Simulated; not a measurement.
Faces of bcc Na, relaxed in 1x1 cells (a = 4.200 Å). A vicinal face is read as terraces and steps: γ(θ) = γ(terrace)·cos θ + (β/h)·sin θ, with θ the angle to the terrace, h the step's height and β the energy a length of step; on such narrow terraces β holds the steps' interaction too. β comes from a small difference between surface energies, here rounded to 0.01 J/m², so the step energies below are rough estimates, and the smallest gives no more than the order of magnitude.

The numbers are results of PBE (plane waves to 420 eV, PAW), not measurements.

| face | γ (J/m²) |
|---|---|
| (100) | 0.23 |
| (110) | 0.21 |
| (111) | 0.25 |
| (210) | 0.22 |
| (211) | 0.23 |
| (221) | 0.24 |
| (310) | 0.23 |
| (320) | 0.22 |
| (332) | 0.25 |

What step energy does (210) give on (110) terraces?

θ = 18.4°, h = a/√2 = 2.97 Å, so β = (0.22 − 0.21·cos θ)·h / sin θ = 12 meV/Å (1 J/m² = 62.4 meV/Å²).

What step energy does (211) give on (110) terraces?

θ = 30.0°, h = a/√2 = 2.97 Å, so β = (0.23 − 0.21·cos θ)·h / sin θ = 18 meV/Å (1 J/m² = 62.4 meV/Å²).

What step energy does (210) give on (100) terraces?

θ = 26.6°, h = a/2 = 2.10 Å, so β = (0.22 − 0.23·cos θ)·h / sin θ = 4 meV/Å (1 J/m² = 62.4 meV/Å²).
